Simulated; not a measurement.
Consider W2N in the anti-CdI2 type structure (space group P-3m1, No. 164; a = 2.8219 Å, c = 5.3747 Å; a hypothetical phase, not in the database extracts checked).

(Cell as relaxed with PBE.)

Levels (PAW): PBE (420 eV, no spin-orbit coupling); PBEsol (420 eV, no spin-orbit coupling).

Each level relaxes its own structure.

| base | PBE | PBEsol |
|---|---|---|
| volume per atom | 12.35 Å³ | 12.02 Å³ |
| lattice parameter a | 282.2 pm | 280.1 pm |
| band gap | zero | zero |

One thing is altered: a hydrostatic pressure of 0.3 GPa.

| quantity | PBE | PBEsol |
|---|---|---|
| c/a ratio | 1.904 | … |
| volume per atom | 12.34 Å³ | … |

What does PBEsol give?


- c/a ratio, PBEsol: 1.894
- volume per atom, PBEsol: 12.01 Å³

PBE's c/a ratio lies 0.0109 above PBEsol's; PBE's volume per atom lies 0.335 Å³ above PBEsol's (2.8 %). Neither level is exact; PBEsol is the comparison here, not a measurement.

Load acts through the strain it causes; cell and atoms are relaxed under it. No phonon test of stability was made. All final runs are without spin polarisation. An odd electron count without spin: W2N.
